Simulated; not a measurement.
Consider this model of amorphous Si24O46F4. The frame is taken from the quench, at a set temperature of 300 K (mean kinetic temperature of the stretch 343 K), run with the CHGNet potential and a short-range wall. O and F atoms were pushed apart under 1.9 Å during the dynamics, to hinder bonds among them. The volume is set by the preparation, not predicted. It is a model cell: composition and starting density were chosen by hand, and all elements were melted together. The stretch lasted under a few ps.

```
CELL_PARAMETERS angstrom
     10.53231     0.00000     0.00000
      0.00000    10.53231     0.00000
      0.00000     0.00000    10.53231
ATOMIC_POSITIONS crystal
  Si 0.19638 0.79176 0.00292
  Si 0.31770 0.00124 0.06429
  Si 0.52962 0.03527 0.57408
  Si 0.83956 0.72287 0.39414
  Si 0.35634 0.33991 0.00729
  Si 0.52877 0.07232 0.08547
  Si 0.34319 0.63005 0.54184
  Si 0.81573 0.45861 0.50319
  Si 0.78852 0.31691 0.75879
  Si 0.95967 0.45929 0.93317
  Si 0.13123 0.36490 0.15400
  Si 0.29125 0.56969 0.10826
  Si 0.00495 0.94583 0.48498
  Si 0.94998 0.21474 0.36599
  Si 0.51423 0.51192 0.46743
  Si 0.55116 0.39220 0.22959
  Si 0.13528 0.98738 0.83934
  Si 0.26752 0.90198 0.58353
  Si 0.67924 0.13508 0.31662
  Si 0.48023 0.76932 0.99835
  Si 0.52854 0.21678 0.81678
  Si 0.66516 0.85392 0.76561
  Si 0.70939 0.63195 0.14157
  Si 0.87967 0.03677 0.74347
  O  0.62130 0.74062 0.08021
  O  0.93020 0.84722 0.39064
  O  0.39768 0.28019 0.86375
  O  0.04661 0.27084 0.25723
  O  0.63332 0.50766 0.18255
  O  0.32394 0.76068 0.61604
  O  0.00702 0.09843 0.44605
  O  0.80526 0.69210 0.24486
  O  0.61918 0.08255 0.45384
  O  0.10123 0.84696 0.90033
  O  0.47441 0.33207 0.10329
  O  0.83301 0.13820 0.30543
  O  0.64499 0.28178 0.28494
  O  0.41699 0.66358 0.12493
  O  0.15762 0.90274 0.47555
  O  0.57067 0.12436 0.94545
  O  0.42405 0.50235 0.59684
  O  0.85699 0.34244 0.89214
  O  0.22165 0.27502 0.05699
  O  0.38677 0.10325 0.15227
  O  0.38271 0.99102 0.53900
  O  0.60703 0.91229 0.63246
  O  0.55954 0.80732 0.86484
  O  0.02183 0.54772 0.83464
  O  0.00432 0.42778 0.07586
  O  0.83302 0.42171 0.65356
  O  0.92289 0.94826 0.62160
  O  0.33139 0.48799 0.98452
  O  0.89093 0.58994 0.45496
  O  0.00646 0.06870 0.82664
  O  0.66313 0.47235 0.47551
  O  0.62994 0.05288 0.19420
  O  0.46244 0.41539 0.35303
  O  0.51157 0.13455 0.68991
  O  0.46923 0.93191 0.05353
  O  0.24355 0.06062 0.93897
  O  0.88916 0.33676 0.44210
  O  0.22210 0.96513 0.71715
  O  0.77014 0.95699 0.81409
  O  0.16474 0.66626 0.08011
  O  0.22043 0.90117 0.11639
  O  0.81913 0.17440 0.70195
  O  0.22786 0.46572 0.21532
  O  0.33496 0.77483 0.91861
  O  0.45127 0.65269 0.43031
  O  0.63543 0.32419 0.78367
  F  0.70314 0.76038 0.45911
  F  0.20192 0.59590 0.49670
  F  0.75078 0.73060 0.71771
  F  0.80176 0.57569 0.02354
```

Level of theory: PBE, scalar-relativistic without spin-orbit coupling (plane waves to 420 eV, PAW). Sampling: the zone centre alone; Fermi-Dirac width 0.02 eV; no spin polarisation.

Q: What static pressure (without the ions' kinetic part) does the frame have on this sampling and cutoff?

A: -0.52 GPa

Q: What forces act on the atoms?

A: 
| atom | Fx | Fy | Fz |
|---|---|---|---|
| Si1 | 2.04 | -0.63 | -0.31 |
| Si2 | -1.86 | 0.41 | -1.59 |
| Si3 | 0.06 | -1.62 | 0.07 |
| Si4 | -1.71 | -0.08 | -0.50 |
| Si5 | -0.46 | -1.40 | -2.52 |
| Si6 | 1.12 | 0.93 | -0.35 |
| Si7 | -0.72 | 0.01 | 0.09 |
| Si8 | 1.21 | -0.27 | 1.00 |
| Si9 | -0.12 | 0.14 | -1.35 |
| Si10 | -0.68 | -0.15 | -0.99 |
| Si11 | -3.35 | -2.70 | -0.01 |
| Si12 | -0.70 | 2.73 | 0.20 |
| Si13 | -0.05 | 1.21 | 0.37 |
| Si14 | 0.02 | 1.35 | -0.70 |
| Si15 | -0.06 | -0.94 | -0.82 |
| Si16 | -0.47 | -2.59 | 0.01 |
| Si17 | 1.94 | -0.04 | 1.70 |
| Si18 | 0.60 | -0.03 | 0.93 |
| Si19 | 0.20 | 0.57 | 0.39 |
| Si20 | 0.38 | -0.27 | 0.91 |
| Si21 | 0.59 | -0.19 | 1.09 |
| Si22 | 0.62 | -1.56 | -1.48 |
| Si23 | 0.47 | 1.18 | -1.60 |
| Si24 | -0.20 | 0.43 | -1.13 |
| O25 | 0.24 | -0.08 | -0.43 |
| O26 | 0.24 | -0.08 | 0.49 |
| O27 | -0.71 | 0.70 | 1.54 |
| O28 | 1.52 | 0.77 | -0.56 |
| O29 | 0.54 | 0.42 | 0.20 |
| O30 | -0.27 | 0.52 | 0.48 |
| O31 | 1.23 | -0.89 | 0.81 |
| O32 | -0.02 | -0.21 | 0.09 |
| O33 | -0.25 | 0.52 | -0.75 |
| O34 | -1.29 | 0.81 | -0.56 |
| O35 | 1.32 | 0.17 | 1.68 |
| O36 | -1.59 | -0.90 | -0.60 |
| O37 | -0.38 | 0.00 | -0.43 |
| O38 | -1.20 | -0.03 | -0.47 |
| O39 | -1.39 | -0.01 | 0.68 |
| O40 | -0.08 | 0.66 | -0.13 |
| O41 | -0.38 | 0.33 | 0.07 |
| O42 | 1.39 | 1.13 | 1.16 |
| O43 | -0.51 | 1.22 | 0.73 |
| O44 | 0.51 | 1.69 | 0.14 |
| O45 | 1.68 | 0.80 | -0.98 |
| O46 | -0.47 | 0.34 | 0.52 |
| O47 | 0.29 | -0.17 | -0.44 |
| O48 | -0.20 | -0.41 | 0.65 |
| O49 | 1.71 | -0.66 | 0.86 |
| O50 | -0.63 | 0.42 | 0.08 |
| O51 | 1.07 | -0.05 | -0.76 |
| O52 | -0.61 | 0.31 | -0.62 |
| O53 | -0.57 | -0.37 | 0.61 |
| O54 | 0.11 | 0.04 | 0.14 |
| O55 | 0.07 | 0.67 | 0.19 |
| O56 | 0.74 | -0.08 | 0.56 |
| O57 | -0.32 | 0.85 | 0.15 |
| O58 | -0.11 | 0.23 | -0.15 |
| O59 | -1.39 | -2.52 | -1.02 |
| O60 | -0.26 | -1.04 | -0.47 |
| O61 | 0.12 | -0.21 | -0.66 |
| O62 | -0.64 | 0.11 | -0.93 |
| O63 | -0.10 | -0.11 | 1.00 |
| O64 | 0.40 | -1.82 | 0.50 |
| O65 | -0.65 | -1.31 | 0.85 |
| O66 | 0.31 | -0.28 | 0.25 |
| O67 | 0.90 | 1.66 | -0.30 |
| O68 | -0.04 | 0.20 | 1.96 |
| O69 | 0.52 | -0.18 | -0.43 |
| O70 | -0.25 | -0.26 | 0.38 |
| F71 | 1.39 | -0.36 | -0.64 |
| F72 | 0.52 | -0.38 | -0.08 |
| F73 | -1.06 | 1.03 | 0.70 |
| F74 | -0.29 | 0.30 | 0.55 |
(forces in eV/Å)
